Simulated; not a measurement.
## F interstitial in hcp Os

Computed with PBE, PAW (plane waves to 420 eV). Set-up: 48-site cell; 4×4×4 shifted k-points; start: void with 4Os nearest; not converged in cell size; the relaxation kept the symmetry of the starting site; flagged in the runs: a host that isn't quite at rest in this cell.

Neighbours after relaxation, in Å: of the F atom: Os 1.94, Os 2.01, Os 2.01, Os 2.01, Os 2.82.

Formation energies E_f are those of the neutral cell. Chemical conditions: host crystal and elements as references (Δμ(F) = 0.00 eV; F taken from its element, since no compound that bounds it was computed at this level; only phases computed here count, gases as isolated molecules at 0 K). Reference phases: F: F2 molecule in a box.

The name describes the start; the neighbours show where the atoms ended.

| charge | moment (μB) | largest move off a lattice site (Å) | E_f, host crystal and elements as references (eV) |
|---|---|---|---|
| 0 | not spin-polarised | 0.44 | 5.15 |

No other site or start that was run ended lower by more than 0.1 eV.

Flagged in the runs: a host that isn't quite at rest in this cell.
